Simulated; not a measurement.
## Relaxation of cell and atoms of Cs2InCuF6 (Fm-3m, 10 atoms in the cell) at several settings

```yaml
crystal:
  lattice:
    - [0.00000, 4.30768, 4.30768]
    - [4.30768, 0.00000, 4.30768]
    - [4.30768, 4.30768, 0.00000]
  atoms:
    - { symbol: Cs, position: [0.25000, 0.25000, 0.25000] }
    - { symbol: Cs, position: [0.75000, 0.75000, 0.75000] }
    - { symbol: Cu, position: [0.50000, 0.50000, 0.50000] }
    - { symbol: In, position: [0.00000, 0.00000, 0.00000] }
    - { symbol: F, position: [0.74910, 0.25090, 0.25090] }
    - { symbol: F, position: [0.25090, 0.74910, 0.74910] }
    - { symbol: F, position: [0.25090, 0.74910, 0.25090] }
    - { symbol: F, position: [0.74910, 0.25090, 0.74910] }
    - { symbol: F, position: [0.25090, 0.25090, 0.74910] }
    - { symbol: F, position: [0.74910, 0.74910, 0.25090] }
```

Base: PBE. Its settings: kpoints.mp_grid.grid = 6 6 6; hamiltonian.xc = pbe; hamiltonian.pseudopotentials = {kind: paw} (the program's default PAW files); scf.occupations.method = fermi_dirac; scf.occupations.width = 0.05 eV. Starting volume 15.99 Å³ per atom.

Each line gives the change from the base single point and the result:

- hamiltonian.dispersion: default → d3bj; relax: default → cell and atoms [DFT, PBE-D3BJ, plane waves, default PAW files]: pressure 0.02 GPa; final cell a = b = c = 6.267 Å, α = β = γ = 60.00°; final volume per atom 17.40 Å³; relaxation steps 10.
- relax: default → cell and atoms: pressure 0.02 GPa; largest force (vector length) 0.002 eV/Å; final cell a = b = c = 6.3288 Å, α = β = γ = 60.00°; final volume per atom 17.92 Å³; relaxation steps 9; free energy against the base single point -40.8 meV/atom.

The starting cell was generated: these elements placed on a structure prototype, without a prior relaxation; it need not be a known phase or ordering of this composition. Spin polarisation is off, so a magnetic state, if there is one, cannot be reached. The program's pressure includes its estimate of the finite-basis (Pulay) stress. The run gives no clean gap (levels at the Fermi energy touch, overlap or are partly filled at this smearing), which alone does not show that the compound is a metal.

Left out of this page: 1 run of the series outside the window shown, repeating another row's setting, or not comparable.

Keys are those of the program.
